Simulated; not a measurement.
Consider CdTe in the zinc blende structure (space group F-43m, No. 216).

CdTe is taken in the cubic space group F-43m (No. 216), the zinc blende structure, Pearson symbol cF8. Conventional cell: a = b = c = 6.6180 Å, α = β = γ = 90.00°. Te on 4c is surrounded by 4 Cd at 2.866 Å (tetrahedral). Cd on 4a is surrounded by 4 Te at 2.866 Å (tetrahedral). (Neighbours: up to the widest gap in distance over summed covalent radii, below 1.35, at either atom; cation-cation and far metal-metal contacts left out.)
(The calculation used a cell of 2 atoms; values per cell refer to that cell.)

Method: plane-wave PAW DFT at the PBE level (unnamed code 420 eV), no spin-orbit coupling.

One change was made to it. Results:

The Fermi level relative to the doped band's edge (positive inside the band; to 0.05 eV) amounts to +1.15 eV; the gap character is still direct at Γ; the gap between the host's bands is nearly the same (0.58 eV, against 0.59 eV before the change).

Task: Which of these changes matches the shifts?
A. holes 5.0×10^20 cm⁻³
B. holes 7.0×10^20 cm⁻³
C. electrons 5.0×10^20 cm⁻³
D. holes 2.0×10^21 cm⁻³
E. holes 1.0×10^21 cm⁻³

Result: C, electrons 5.0×10^20 cm⁻³. For comparison, the Fermi level from band edge in the other runs: holes 7.0×10^20 cm⁻³ gives +0.15 eV; holes 2.0×10^21 cm⁻³ gives +0.30 eV; holes 5.0×10^20 cm⁻³ gives +0.10 eV; holes 1.0×10^21 cm⁻³ gives +0.20 eV.

Charged cell with a jellium background: band edges are those of the host's band count, and energies are not comparable with the neutral cell. With Te present, leaving out spin-orbit coupling can shift gaps and masses markedly. Relaxations can't break the symmetry they start with, and stability was not tested.
